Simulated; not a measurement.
Consider TaC in the rock salt structure (space group Fm-3m, No. 225; a = 4.462 Å). Axes: x, y, z lie along the cube axes.

Computed with plane-wave PAW DFT at the r2SCAN level (unnamed code 500 eV), no SOC.

For the base:

Volume per atom: 11.11 Å³
Pressure: 0.0 GPa

The change: tensile biaxial strain of 3.41 % in the plane normal to [001], as in epitaxy on a mismatched substrate; the out-of-plane cell vector and the atoms relax.

Question: Predict the new energy relative to the base.

Answer: The energy grows by 58 meV/atom.

Question: What happens to the volume per atom?

Answer: The volume per atom grows by 0.628 Å³, from 11.11 Å³ to 11.73 Å³.

Question: Estimate the effect on the pressure.

Answer: The pressure (mean of the normal stresses, compression positive) goes from zero to -15.3 GPa.

Without a gap, meshes like the base's 18×18×18 leave anisotropic stresses uncertain by several tenths of a GPa, and small strain energies with them. Stability against distortions was not tested. The final runs are not spin-polarised. An odd electron count without spin: TaC.
